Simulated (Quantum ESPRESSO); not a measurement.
## Quantum ESPRESSO run on V (Im-3m, 1 atom in the cell): self-consistent single point

Method of the run: PBE, SSSP 1.1.2 efficiency (PBE) pseudopotentials (plane waves; Quantum ESPRESSO).

Input:

```fortran
&control
   calculation = 'scf',
   prefix = 'scf',
   outdir = './tmp/',
   pseudo_dir = './',
   tprnfor = .true.,
   tstress = .true.,
/
&system
   ibrav = 3,
   A = 3.0563640000,
   nat = 1,
   ntyp = 1,
   ecutwfc = 50,
   ecutrho = 400,
   occupations = 'smearing',
   smearing = 'gaussian',
   degauss = 0.0099958,
/
&electrons
   conv_thr = 1.0d-10,
/
ATOMIC_SPECIES
V     50.9415  v_pbe_v1.4.uspp.F.UPF
ATOMIC_POSITIONS crystal
V     0.0000000000    0.0000000000    0.0000000000
K_POINTS automatic
20 20 20  0 0 0
```

Output, abridged:

```
     G-vector sticks info
     --------------------
     sticks:   dense  smooth     PW     G-vecs:    dense   smooth      PW
     Sum         739     375    129                12887     4585     935

     bravais-lattice index     =            3
     lattice parameter (alat)  =       5.7757  a.u.
     unit-cell volume          =      96.3345 (a.u.)^3
     number of atoms/cell      =            1
     number of atomic types    =            1
     number of electrons       =        13.00
     number of Kohn-Sham states=           11
     kinetic-energy cutoff     =      50.0000  Ry
     charge density cutoff     =     400.0000  Ry
     scf convergence threshold =      1.0E-10
     mixing beta               =       0.7000
     number of iterations used =            8  plain     mixing
     Exchange-correlation=  SLA  PW   PBX  PBC
                           (   1   4   3   4   0   0   0)

     crystal axes: (cart. coord. in units of alat)
               a(1) = (   0.500000   0.500000   0.500000 )
               a(2) = (  -0.500000   0.500000   0.500000 )
               a(3) = (  -0.500000  -0.500000   0.500000 )

     reciprocal axes: (cart. coord. in units 2 pi/alat)
               b(1) = (  1.000000  0.000000  1.000000 )
               b(2) = ( -1.000000  1.000000  0.000000 )
               b(3) = (  0.000000 -1.000000  1.000000 )

     ./v_pbe_v1.4.uspp.F.UPF
     Pseudo is Ultrasoft + core correction, Zval = 13.0
     Using radial grid of  853 points,  6 beta functions with:
     Q(r) pseudized with  8 coefficients,  rinner =    1.100   1.100   1.100
                                                       1.100   1.100

     atomic species   valence    mass     pseudopotential
     V                13.00    50.94150     V ( 1.00)

     48 Sym. Ops., with inversion, found

   Cartesian axes

     site n.     atom                  positions (alat units)
         1        V      tau(   1) = (   0.0000000   0.0000000   0.0000000  )

     number of k points=   256  Gaussian smearing, width (Ry)=  0.0100

     Number of k-points >= 100: set verbosity='high' to print them.

     Dense  grid:    12887 G-vectors     FFT dimensions: (  32,  32,  32)

     Smooth grid:     4585 G-vectors     FFT dimensions: (  24,  24,  24)

     Initial potential from superposition of free atoms

     starting charge      12.9988, renormalised to      13.0000

     negative rho (up, down):  6.394E-04 0.000E+00

     Self-consistent Calculation

     iteration #  1     ecut=    50.00 Ry     beta= 0.70
     Davidson diagonalization with overlap
     ethr =  1.00E-02,  avg # of iterations =  3.0

     Threshold (ethr) on eigenvalues was too large:
     Diagonalizing with lowered threshold

     Davidson diagonalization with overlap
     ethr =  5.92E-04,  avg # of iterations =  1.0

     negative rho (up, down):  8.264E-04 0.000E+00

     total energy              =    -145.03563942 Ry
     estimated scf accuracy    <       0.08028487 Ry

     iteration #  2     ecut=    50.00 Ry     beta= 0.70
     Davidson diagonalization with overlap
     ethr =  6.18E-04,  avg # of iterations =  2.4

     negative rho (up, down):  7.565E-04 0.000E+00

     total energy              =    -145.05456722 Ry
     estimated scf accuracy    <       0.09540240 Ry

     iteration #  3     ecut=    50.00 Ry     beta= 0.70
     Davidson diagonalization with overlap
     ethr =  6.18E-04,  avg # of iterations =  2.0

     negative rho (up, down):  7.689E-04 0.000E+00

     total energy              =    -145.07340372 Ry
     estimated scf accuracy    <       0.00008750 Ry

   [... 3 blocks of this kind left out ...]

     iteration #  7     ecut=    50.00 Ry     beta= 0.70
     Davidson diagonalization with overlap
     ethr =  2.29E-12,  avg # of iterations =  3.4

     negative rho (up, down):  7.749E-04 0.000E+00

     total energy              =    -145.07345432 Ry
     estimated scf accuracy    <          2.1E-09 Ry

     iteration #  8     ecut=    50.00 Ry     beta= 0.70
     Davidson diagonalization with overlap
     ethr =  2.29E-12,  avg # of iterations =  2.8

     negative rho (up, down):  7.749E-04 0.000E+00

     End of self-consistent calculation

     Number of k-points >= 100: set verbosity='high' to print the bands.

     the Fermi energy is    15.5031 ev

!    total energy              =    -145.07345432 Ry
     estimated scf accuracy    <          8.0E-13 Ry
     smearing contrib. (-TS)   =      -0.00126169 Ry
     internal energy E=F+TS    =    -145.07219263 Ry

     The total energy is F=E-TS. E is the sum of the following terms:
     one-electron contribution =     -49.21112704 Ry
     hartree contribution      =      30.21573652 Ry
     xc contribution           =     -19.59076193 Ry
     ewald contribution        =    -106.48604018 Ry

     convergence has been achieved in   8 iterations

     negative rho (up, down):  7.749E-04 0.000E+00

     Forces acting on atoms (cartesian axes, Ry/au):

     atom    1 type  1   force =     0.00000000    0.00000000    0.00000000

     Total force =     0.000000     Total SCF correction =     0.000000

     negative rho (up, down):  7.749E-04 0.000E+00
          total   stress  (Ry/bohr**3)                   (kbar)     P=      -97.12
  -0.00066019   0.00000000  -0.00000000          -97.12        0.00       -0.00
   0.00000000  -0.00066019   0.00000000            0.00      -97.12        0.00
  -0.00000000   0.00000000  -0.00066019           -0.00        0.00      -97.12

   JOB DONE.
```

The run converged in 8 iterations.

The starting cell comes from a database of computed structures (which also holds hypothetical and non-ambient phases and stackings), without a prior relaxation at this level. Its lattice was rescaled by a random factor within 2.5 % of one. Spin polarisation is off. With a pressure of about -10 GPa the cell is away from its equilibrium volume at this level.

Cost on one core of a shared machine: roughly 50 s.
